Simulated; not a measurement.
# A computed series for MgB2: response to strain

The parent structure is MgB$_{2}$ (space group P6/mmm, No. 191; a = 3.064 Å, c = 3.498 Å; relaxed with 0.1 eV smearing). Axes: x lies along a and z along c of the hexagonal cell.

Strains are applied to the cell and any free atomic positions relax; under biaxial strain the out-of-plane vector relaxes too.

Calculations: PBEsol, without spin-orbit coupling.

Candidates:
(a) biaxial strain −2.50 %, plane normal [001], relaxed out of plane
(b) biaxial strain +1.00 %, plane normal [001], relaxed out of plane
(c) biaxial strain +2.50 %, plane normal [001], relaxed out of plane
(d) biaxial strain +2.00 %, plane normal [001], relaxed out of plane
(e) biaxial strain −1.50 %, plane normal [001], relaxed out of plane

Notes on the quantities. in-plane stress: mean in-plane stress (compression positive).

### Question
Order them by in-plane stress, highest first, and estimate each stress in GPa.

### Answer
(a) biaxial strain −2.50 %, plane normal [001], relaxed out of plane (+13.6 GPa), (e) biaxial strain −1.50 %, plane normal [001], relaxed out of plane (+7.8 GPa), (b) biaxial strain +1.00 %, plane normal [001], relaxed out of plane (-4.6 GPa), (d) biaxial strain +2.00 %, plane normal [001], relaxed out of plane (-8.9 GPa), (c) biaxial strain +2.50 %, plane normal [001], relaxed out of plane (-10.8 GPa)

No phonon test of stability was made. All final runs are without spin polarisation.
